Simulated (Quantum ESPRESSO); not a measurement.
Parameter sweep on ZnGa2Te4 (I-4, 7 atoms in the cell)

```
Zn(GaTe2)2
1.0
   -3.00686     3.00686     5.96169
    3.00686    -3.00686     5.96169
    3.00686     3.00686    -5.96169
Zn Ga Te
1 2 4
Direct
  0.00000   0.00000   0.00000
  0.50000   0.50000   0.00000
  0.25000   0.75000   0.50000
  0.39751   0.89436   0.02697
  0.10564   0.13261   0.50315
  0.86739   0.37054   0.97303
  0.62946   0.60249   0.49685
```

Base run A: PBEsol, GBRV 1.5 ultrasoft (PBESOL) pseudopotentials run with Quantum ESPRESSO 7.5, self-consistent single point.

Its settings: ecutwfc = 50 Ry; ecutrho = 250 Ry; occupations = fixed; potentials = {Zn: zn_pbesol_v1.uspp.F.UPF, Ga: ga_pbesol_v1.4.uspp.F.UPF, Te: te_pbesol_v1.uspp.F.UPF}; K_POINTS = automatic 4 4 4 0 0 0; nbnd = 47; conv_thr = 1e-11 Ry.

The starting cell comes from a database of computed structures (which also holds hypothetical and non-ambient phases and stackings), without a prior relaxation at this level. Spin-orbit coupling is off.

ΔF is the free energy per atom less that of run A. 

Runs B sample the zone with one or two k-points, far too few for so small a cell.

```
run               K_POINTS  ΔF (meV/atom)  pressure (GPa)  largest force (eV/Å)  gap on the mesh (eV)  k-points
---  ---------------------  -------------  --------------  --------------------  --------------------  --------
A    automatic 4 4 4 0 0 0           0.00           -0.94                 0.143                 1.050        14
B    automatic 1 1 1 0 0 0          330.6            0.68                 0.569                 0.963         1
C    automatic 2 2 2 0 0 0           38.1           -0.71                 0.077                 1.041         4
D    automatic 3 3 3 0 0 0            4.8           -0.92                 0.132                 1.048         6
```

Run C against A: The free energy goes up by 38.1 meV/atom, the pressure goes from -0.94 to -0.71 GPa, the largest force goes from 0.143 to 0.077 eV/Å and the gap on the mesh moves little (1.050 to 1.041 eV).

Run D against A: The free energy goes up by 4.8 meV/atom, the pressure hardly changes (-0.94 to -0.92 GPa), the largest force goes from 0.143 to 0.132 eV/Å and the gap on the mesh moves little (1.050 to 1.048 eV).
